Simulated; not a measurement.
**Ir under a change: biaxial strain +2.08 %, plane normal [111], relaxed out of plane**

Start from Ir in the fcc (Cu type) structure (space group Fm-3m, No. 225; a = 3.872 Å; relaxed with 0.1 eV smearing). Axes: x, y, z lie along the cube axes.

Now apply this change: biaxial strain +2.08 %, plane normal [111], relaxed out of plane (Cartesian); in-plane vectors clamped, the third vector and the atoms free.

Method: DFT with PBE, PAW potentials and a 420 eV plane-wave cutoff, scalar-relativistic without spin-orbit coupling. Settings: 29×29×29 k-points, 0.1 eV Fermi–Dirac smearing.

```json
[
 {"quantity": "volume per atom", "base": "14.51 Å³", "changed": "14.96 Å³", "shift": "+0.45 Å³"},
 {"quantity": "space group", "base": "Fm-3m (No. 225)", "changed": "R-3m (No. 166)", "shift": "–"},
 {"quantity": "shortest interatomic distance", "base": "2.738 Å", "changed": "2.738 Å", "shift": "0.000 Å"},
 {"quantity": "energy relative to the base (free energy F)", "base": "0 meV/atom", "changed": "+28 meV/atom", "shift": "+28 meV/atom"},
 {"quantity": "pressure (mean of the normal stresses, compression positive)", "base": "0.0 GPa", "changed": "-9.4 GPa", "shift": "-9.4 GPa"},
 {"quantity": "band gap", "base": "zero", "changed": "zero", "shift": "–"},
 {"quantity": "out-of-plane strain", "base": "–", "changed": "-1.05 %", "shift": "–"},
 {"quantity": "ratio −ε⊥/ε∥", "base": "–", "changed": "0.50", "shift": "–"}
]
```

Whether these cells are dynamically stable was not tested. The final runs are not spin-polarised.
